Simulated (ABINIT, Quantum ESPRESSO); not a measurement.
An ABINIT input for a self-consistent single point of Na2S (P1, 3 atoms in the cell) (DFT, LDA (PW92), plane waves, norm-conserving pseudopotentials (PseudoDojo nc-sr-04 LDA standard)):

```
# Na2S, PseudoDojo nc-sr-04 LDA standard
pp_dirpath "./"
pseudos "Na.upf, S.upf"
acell 8.6832897800 8.6832897800 8.6832897800
rprim
         0.0000000000    0.7071067812    0.7071067812
         0.7071067812    0.0000000000    0.7071067812
         0.7071067812    0.7071067812    0.0000000000
natom 3
ntypat 2
znucl 11 16
typat 1 1 2
xred
         0.2529960000    0.2706070000    0.2283300000
         0.7267930000    0.7574300000    0.7663860000
         0.0202110000    0.9719630000    0.0052840000
ecut 44 Ha
ixc 7
occopt 1
nband 14
kptopt 1
ngkpt 6 6 6
nshiftk 1
shiftk 0 0 0
nstep 50
tolvrs 1.0e-12
prtwf 0
prtden 0
```

Problem. Give the Quantum ESPRESSO input for the same structure, mesh, smearing and functional.

Solution. One input that does it (others would too):

```fortran
&CONTROL
    calculation = 'scf'
    prefix = 'Na2S'
    outdir = './out'
    pseudo_dir = './'
    tprnfor = .true.
    tstress = .true.
/
&SYSTEM
    ibrav = 0
    nat = 3
    ntyp = 2
    ecutwfc = 40
    ecutrho = 200
    occupations = 'fixed'
    nbnd = 20
/
&ELECTRONS
    conv_thr = 1.0d-10
/
ATOMIC_SPECIES
Na    22.9898  na_lda_v1.5.uspp.F.UPF
S     32.0600  s_lda_v1.4.uspp.F.UPF
ATOMIC_POSITIONS {angstrom}
Na    1.6211236482    1.5639027795    1.7012673055
Na    4.9511143755    4.8515700137    4.8224705816
S    -0.0739280237    0.0828372067   -0.0254278870
K_POINTS {automatic}
6 6 6  0 0 0
CELL_PARAMETERS {angstrom}
   0.0000000000     3.2491550000     3.2491550000
   3.2491550000     0.0000000000     3.2491550000
   3.2491550000     3.2491550000     0.0000000000
```

Basis, cutoffs, solver keys and any potentials are the target program's own. This input uses DFT, LDA (PZ), plane waves, GBRV 1.5 ultrasoft (LDA) pseudopotentials. LDA parametrisations can differ slightly between programs.

The starting cell comes from a database of computed structures (which also holds hypothetical and non-ambient phases and stackings), without a prior relaxation at this level. Its atoms were displaced at random from the sites of space group no. 225.
